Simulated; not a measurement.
Take KI in the rock salt structure (space group Fm-3m, No. 225; a = 7.182 Å) as the base. Axes: x, y, z lie along the cube axes.

Level of theory: plane-wave PAW DFT at the PBE level (unnamed code 420 eV), spin-orbit coupling left out.

Base values:

The pressure comes out as 0.0 kbar. The electron mass comes out as 0.34 mₑ (at Γ) and the band gap is 3.86 eV.

Modification: compressive biaxial strain of 2.00 % in the plane normal to [001], as in epitaxy on a mismatched substrate; the out-of-plane cell vector and the atoms relax.

Q: Estimate the effect on the pressure.

A: The pressure (mean of the normal stresses, compression positive) goes from zero to 4.1 kbar.

Q: What happens to the electron mass?

A: The electron mass changes from 0.34 mₑ (at Γ) to 0.32 mₑ out of plane, 0.34 mₑ in plane (at Γ).

Q: What does the calculation give for the out-of-plane strain after the change?

A: The out-of-plane strain is +0.65 %.

Q: What does the calculation give for the band gap after the change?

A: The band gap grows by 0.07 eV, from 3.86 eV to 3.93 eV.

With I present, leaving out spin-orbit coupling can change the band edges. Effective masses come from finite differences of ±0.01 Å⁻¹. Stability against distortions was not tested.
